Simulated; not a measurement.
The reference is GaP in the zinc blende structure (space group F-43m, No. 216; a = 5.439 Å).

Perturbation: full substitution Ga → Al, then cell and atoms are relaxed.

Levels (PAW, earlier PAW set): PBEsol (420 eV, scalar-relativistic without spin-orbit coupling); r2SCAN (500 eV, scalar-relativistic without spin-orbit coupling); HSE06 (420 eV, no SOC); PBEsol+SOC (420 eV, with spin-orbit coupling); HSE06+SOC (420 eV, noncollinear with spin-orbit coupling).

The substituted crystal, zinc blende AlP, in one geometry relaxed with PBEsol, under each level:

Notes on the quantities. hole mass: degenerate bands, along [100].

The valence-band top lists the three highest levels at Γ (Kramers pairs under SOC), from the VBM. The conduction levels listed for HSE06 and HSE06+SOC leave out L, so they don't show whether L lies below Γ.

```csv
level,band gap,lowest conduction level above the VBM at special points,valence-band top at Γ,electron mass,hole mass,pressure
PBEsol,1.45 eV,X 1.45 eV; U 2.32 eV; K 2.32 eV; L 2.71 eV,"0.00, 0.00, 0.00 eV","0.77 mₑ along k, 0.24 mₑ across (at X)","0.19, 0.54, 0.54 mₑ (at Γ)",-0.01 GPa
r2SCAN,1.92 eV,X 1.92 eV; U 2.80 eV; K 2.80 eV; L 3.30 eV,–,"0.76 mₑ along k, 0.25 mₑ across (at X)","0.22, 0.54, 0.54 mₑ (at Γ)",0.40 GPa
HSE06,2.28 eV,X 2.28 eV; U 3.19 eV; K 3.19 eV; Γ 4.19 eV,–,–,–,–
PBEsol+SOC,1.43 eV,X 1.43 eV; U 2.30 eV; K 2.30 eV; L 2.69 eV,"0.00, 0.00, -0.06 eV","0.77 mₑ along k, 0.24 mₑ across (at X)","0.25, 0.54 mₑ (at Γ)",-0.01 GPa
HSE06+SOC,2.25 eV,X 2.25 eV; U 3.17 eV; K 3.17 eV; Γ 4.17 eV,"0.00, 0.00, -0.06 eV",–,–,–
```

Single points use the geometry relaxed with PBEsol. Their cutoffs differ, which shifts pressures a little. HSE06 was sampled on its mesh, a few special points and the semilocal edge points, so its gap is an upper bound. Differences between runs with and without spin-orbit coupling are approximate. Masses are band curvatures over ±0.01 Å⁻¹ around the edge. Along k means along the line from Γ to the band edge. No phonon test of stability was made.
